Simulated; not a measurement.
This concerns the energy of one form of GaN over another. The value is E(A) − E(B), in meV per atom.

A: GaN (Pm-3n), 12 atoms in the cell; this is a structure built by hand that this text hasn't matched to a measured one, k-point mesh 6×6×6 on the run's own vectors.
```
GaN
1.0
    5.57151     0.00000     0.00000
    0.00000     5.57151     0.00000
    0.00000     0.00000     5.57151
Ga N
6 6
Cartesian
  1.39288   0.00000   2.78575
  2.78575   1.39288   0.00000
  2.78575   4.17863   0.00000
  4.17863   0.00000   2.78575
  0.00000   2.78575   4.17863
  0.00000   2.78575   1.39288
  1.39288   2.78575   0.00000
  0.00000   1.39288   2.78575
  0.00000   4.17863   2.78575
  4.17863   2.78575   0.00000
  2.78575   0.00000   4.17863
  2.78575   0.00000   1.39288
```

B: GaN (wurtzite, P6₃mc), 4 atoms in the cell, k-point mesh 12×12×8 on the run's own vectors.
```xyz
4
Lattice="3.2184 0.0000 0.0000 -1.6092 2.7872 0.0000 0.0000 0.0000 5.2432" Properties=species:S:1:pos:R:3 pbc="T T T"
Ga     1.6092     0.9291     2.6170
Ga     0.0000     1.8581     5.2386
N      1.6092     0.9291     4.5923
N      0.0000     1.8581     1.9707
```

Plane-wave PAW calculations with the program, its default PAW set, cutoff 420 eV, 500 eV for r2SCAN. The structures are at rest with PBE; other levels are single points on them. HSE06 runs on coarser k-point meshes, mended by the PBE difference between the two meshes. Neutral cells; Fermi-Dirac smearing of at most 0.05 eV in the solids, energies taken to zero width. The lattices are those relaxed with PBE, so at other levels the solids can be strained, which adds to the spread. A dispersion term (D3(BJ), or D4 for r2SCAN) was computed beside these levels and is taken off wherever the name lacks it. Nuclei at rest; no vibrational terms. The structures are the rest points that the relaxations reached, not proven lowest. No phonons were computed, so the higher form may be unstable once its symmetry is let go.

Problem. What is the computed value (r2SCAN)?

Solution. 172 meV/atom for A less B, so GaN (wurtzite, P6₃mc) (B) lies lower.

Problem. What do the other levels give, and how wide is the spread?

Solution. 
```
Functional  value (meV/atom)  less r2SCAN
----------  ----------------  -----------
HSE06                    147          -25
```

The levels span 25 meV/atom, from HSE06 (147) to r2SCAN (172).
